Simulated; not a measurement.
Start from C in the diamond structure (space group Fd-3m, No. 227; a = 3.572 Å).

Computed with PBE (PAW, no spin-orbit coupling), earlier PAW set.

For the base:

```
Property              Result
-------------------  -------
Lattice parameter a  3.572 Å
```

Modification: full substitution C → Mo, then cell and atoms are relaxed.

### Question
Predict the new lattice parameter a.

### Answer
The lattice parameter a goes up by 2.116 Å (3.572 Å → 5.688 Å).

Stability against distortions was not tested. As relaxed here, Mo is a hypothetical phase, not in the database extracts checked. The final runs are not spin-polarised.
